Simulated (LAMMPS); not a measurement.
Quenches to 300 K at 1e+13 K/s and zero pressure across the composition of Au (fcc) with a share x of Au sites Pt; each row starts from its own melt temperature.

Model: classical MD, pair style eam, the elements' _u3.eam files (universal-3 set of Foiles, Baskes and Daw) (LAMMPS).

| x | density | state |
|---|---|---|
| 0.25 | 19.4 g/cm³ (one sample) | glass |
| 0.5 | 20.0 g/cm³ (one sample) | glass |
| 0.75 | 20.5 g/cm³ (one sample) | disordered solid (packed much like the other two, but no glass transition could be read from its cooling curve) |
